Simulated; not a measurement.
Starting structure for the (111)A surface of zinc-blende GaAs, Ga-terminated, 2x2 cell from a buckled start (bottom of the slab: 3 H on 4 bottom sites).

```xyz
35
Lattice="8.1256 0.0000 0.0000 -4.0628 7.0370 0.0000 0.0000 0.0000 29.0000" Properties=species:S:1:pos:R:3 pbc="T T T"
As     0.0000     0.0000     9.7645
As     4.0628     0.0000     9.7645
As    -2.0314     3.5185     9.7645
As     2.0314     3.5185     9.7645
Ga     2.0314     1.1728    10.5938
Ga     6.0942     1.1728    10.5938
Ga     0.0000     4.6913    10.5938
Ga     4.0628     4.6913    10.5938
As     2.0314     1.1728    13.0817
As     6.0942     1.1728    13.0817
As     0.0000     4.6913    13.0817
As     4.0628     4.6913    13.0817
Ga     0.0000     2.3457    13.9110
Ga     4.0628     2.3457    13.9110
Ga    -2.0314     5.8641    13.9110
Ga     2.0314     5.8641    13.9110
As     0.0000     2.3457    16.3990
As     4.0628     2.3457    16.3990
As    -2.0314     5.8641    16.3990
As     2.0314     5.8641    16.3990
Ga     0.0000     0.0000    17.2283
Ga     4.0628     0.0000    17.2283
Ga    -2.0314     3.5185    17.2283
Ga     2.0314     3.5185    17.2283
As     0.0000     0.0000    19.7162
As     4.0628     0.0000    19.7162
As    -2.0314     3.5185    19.7162
As     2.0314     3.5185    19.7162
Ga     2.0314     1.1728    20.5455
Ga     6.0942     1.1728    20.5455
Ga    -0.0300     4.7313    20.3955
Ga     4.1128     4.7213    20.7955
H      0.0000     0.0000     8.2045
H      4.0628     0.0000     8.2045
H     -2.0314     3.5185     8.2045
```

Computed with PBE (plane waves to 420 eV, PAW).

Slab: 35 atoms, 12.6 Å thick at the start with caps and adatoms (thin: gaps and levels are the slab's own); k 3x3x1, smearing 0.025 eV, dipole-corrected; 8 atoms held, the rest relaxed; no symmetry held; spin-polarised, no spin-orbit, no U. Held atoms (counted from 1): 9, 10, 11, 12, 13, 14, 15, 16.

**Question.** Which atoms move most when this structure relaxes, how far, and what energy is gained?

**Answer.** the energy falls by 1.54 eV. Moves over a fifth of the largest (Å, atoms counted from 1):

| atom | Δx | Δy | Δz |
|---|---|---|---|
| Ga32 | -0.01 | -0.01 | 0.67 |
| Ga29 | -0.11 | 0.02 | -0.64 |
| Ga31 | 0.00 | -0.14 | -0.49 |
| As4 | 0.00 | 0.00 | -0.36 |
| As25 | -0.03 | -0.20 | 0.05 |
| As27 | -0.19 | 0.08 | 0.05 |
| Ga30 | 0.12 | 0.07 | -0.16 |
| H33 | -0.03 | 0.01 | 0.21 |
| H34 | 0.02 | 0.01 | 0.21 |
| H35 | 0.00 | -0.03 | 0.21 |
| Ga5 | 0.00 | 0.19 | 0.00 |
| Ga7 | 0.16 | -0.09 | 0.00 |
| Ga8 | -0.16 | -0.09 | -0.01 |
| As28 | 0.15 | 0.09 | 0.05 |
| As1 | 0.03 | -0.02 | 0.17 |
| As2 | -0.03 | -0.02 | 0.17 |
| As3 | 0.00 | 0.03 | 0.17 |

Path of the relaxation:

```csv
step,E − E_final (eV)
1,1.537
2,0.965
4,0.512
5,0.234
6,0.045
7,0.013
9,0.000
10,0.000
```
